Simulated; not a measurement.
**Point defect Co on the Al site in zinc-blende AlP**

The numbers are results of PBE, PAW (plane waves to 420 eV), not measurements. Cell: 64 sites, 2×2×2; final energies on a 2×2×2 shifted mesh. Site at the start: the Al site. Finite-size correction: monopole term and site-potential alignment. Dielectric constants: PBE linear response of the host. Host gap at this level: 1.63 eV. Finite-size and sampling errors can reach tenths of an eV here. The semilocal functional narrows the gap, so deep levels can fall outside it. Spin–orbit coupling is left out, and no Hubbard U is applied to the open shells. Each state is the lowest found from its start.

Formation energies E_f are given with the Fermi level at the valence-band maximum. Chemical conditions: Al-rich (Δμ(Al) = 0.00 eV, Δμ(Co) = -1.77 eV, bounded by Al9Co2 (P2_1/c); only phases computed here count, gases as isolated molecules at 0 K); P-rich (Δμ(Al) = -1.26 eV, Δμ(Co) = -2.15 eV, bounded by CoP3 (Im-3); only phases computed here count, gases as isolated molecules at 0 K). Reference phases: Al: fcc Al, Co: hcp Co, ferromagnetic.

```
charge         moment (μB)  largest move off a lattice site (Å)  image correction with alignment (eV)  E_f, Al-rich (eV)  E_f, P-rich (eV)  above the lowest spin state (eV)
------  ------------------  -----------------------------------  ------------------------------------  -----------------  ----------------  --------------------------------
+1†                    1.0                                 0.15                                  0.15                  –                 –                              0.00
+1†                    1.0                                 0.15                                  0.15                  –                 –                              0.00
0                      2.0                                 0.14                                  0.00               4.24              3.35                              0.00
0†      not spin-polarised                                 0.15                                  0.00               4.49              3.60                              0.24
−1                     3.0                                 0.09                                  0.13               4.86              3.97                              0.00
−1                     3.0                                 0.09                                  0.13               4.86              3.97                              0.00
−2†                    2.0                                 0.12                                  0.58                  –                 –                              0.00
−2†     not spin-polarised                                 0.15                                  0.59                  –                 –                              0.49
```

† Not settled in this cell, so no level is taken from these states: charge +1: a level filled in part; charge 0, only the state that is not spin-polarised: a level filled in part; charge −2: a level filled in part, carriers not clearly localised, level within 0.1 eV of a band edge or past it.

Starting moments that weren't kept: charge +1 began with 5 μB and ended with 1.0; charge 0 began with 4 μB and ended with 2.0; charge −1 began with 1 μB and ended with 3.0.

Transition levels above the valence-band maximum: ε(0/−1) = 0.62 eV. With a charge missing or unsettled, these needn't be thermodynamic levels.
